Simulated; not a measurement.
Here is the system:

```yaml
crystal:
  lattice:
    - [3.45491, 0.00000, 0.00000]
    - [0.00000, 3.45491, 0.00000]
    - [0.00000, 0.00000, 6.15929]
  atoms:
    - { symbol: Fe, position: [0.00000, 0.50000, 0.66321] }
    - { symbol: Fe, position: [0.50000, 0.00000, 0.33679] }
    - { symbol: Fe, position: [0.50000, 0.50000, 0.00000] }
    - { symbol: Fe, position: [0.00000, 0.00000, 0.00000] }
    - { symbol: Ge, position: [0.00000, 0.50000, 0.27915] }
    - { symbol: Ge, position: [0.50000, 0.00000, 0.72085] }
```

Spin-polarised, with starting moments of sign Fe+ Fe+ Fe+ Fe+ Ge0 Ge0.

Level of theory: PBEsol/PAW, spin-orbit coupling left out. k-mesh 13×13×8 (Γ-centred); smearing 0.05 eV (Fermi–Dirac).

### Question
What is the computed space group?

### Answer
P4/nmm (No. 129).

### Question
What largest site moment does the calculation give?

### Answer
2.02 μB.

Other magnetic orders, which the real material may have, were not ruled out. No phonon test of stability was made. The cell was made from Fe2As by this change: As → Ge; the result is a hypothetical phase, not in the database extracts checked.
